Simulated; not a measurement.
The starting structures come from a database of crystals and need not be the phases stable at ambient conditions.

 Where the default PAW files enter, the runs use the earlier of the program's two default sets.

Crystal: InP (P6_3mc, wurtzite, not sure to be the ambient phase, 4 atoms a cell, 25.7 Å³ an atom); both levels run on this one cell.

Complex bands along the normal of (001) by the program (plane waves, PAW, no spin-orbit coupling). r2SCAN gives a gap of 1.10 eV and a slowest mid-gap decay of 0.073 1/Å.

Task: What does PBE give on the same cell, and what does that do to the current through 2 nm?

Result: Gap 0.66 eV, κ = 0.049 1/Å. The mid-gap transmission through 2 nm changes by exp(2 × 20 × (0.073 − 0.049)) = a factor of 2.6 against r2SCAN.

The program is a quantum-chemistry and plane-wave code.
